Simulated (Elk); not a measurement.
# Several settings converged on V (Im-3m, 1 atom in the cell)

```
V
1.0
   -1.50743     1.50743     1.50743
    1.50743    -1.50743     1.50743
    1.50743     1.50743    -1.50743
V
1
Cartesian
  0.00000   0.00000   0.00000
```

Base method: PBE, all-electron FP-LAPW, Elk's shipped species files, APW+lo basis with extra local orbitals run with Elk.

Base settings: xctype = 20; rgkmax = 8; stype = 3; swidth = 0.00367493 Ha; ngridk = 5 5 5; gmaxvr = 16 1/bohr; nxlo = 2; lorbcnd = true; rmtscf = 0.97; lmaxi = 3.

**The density cutoff**

The second cell is the first with its lattice scaled by 0.98.

The mesh stays at the base's, so the ladder's end is converged at best in this setting alone.

Only quantities that move along the ladder and can be compared are tabulated.

```tsv
gmaxvr	energy of the compressed cell less the first (meV/atom)
6.9 1/bohr	26.07
7.7 1/bohr	26.40
8.4 1/bohr	25.94
9.7 1/bohr	26.03
10.9 1/bohr	26.00
11.9 1/bohr	26.03
13.7 1/bohr	26.05
16 1/bohr	26.07
```

Coarsest gmaxvr that holds the energy of the compressed cell less the first within 0.2 meV/atom of the last step, with all finer ones: 8.4 1/bohr; the step before is off by 0.32 meV/atom.

**The setting lmaxapw**

The mesh stays at the base's, so the ladder's end is converged at best in this setting alone.

Only quantities that move along the ladder and can be compared are tabulated.

```csv
lmaxapw,free energy less the last step's (meV/atom)
6,-25.61
7,-11.35
9,-0.97
10,-0.18
12,-0.01
14,0.00
```

Coarsest lmaxapw that holds the free energy within 2 meV/atom of the last step, with all finer ones: 9; the step before is off by 11 meV/atom.

**The setting lmaxo**

The mesh stays at the base's, so the ladder's end is converged at best in this setting alone.

Only quantities that move along the ladder and can be compared are tabulated.

These are the values that this program gave, and no reference: the integrated charge misses the electron count noticeably.

```tsv
lmaxo	free energy less the last step's (meV/atom)
3	12.63
4	-0.68
5	1.23
7	-0.06
8	0.00
```

Coarsest lmaxo that holds the free energy within 1 meV/atom of the last step, with all finer ones: 7; the step before is off by 1.2 meV/atom.

On the base run: the starting cell has typed, rounded lattice constants, without a prior relaxation at this level. Its lattice was rescaled by up to half a per cent. Spin polarisation is off. Values depend on the basis (sphere radii, cutoffs, local orbitals), which need not be converged. Without a gap this mesh is coarse (it stands for a supercell whose shortest vector is 13 Å).

Left out of this page: 2 runs of the series outside the window shown, repeating another row's setting, or not comparable.
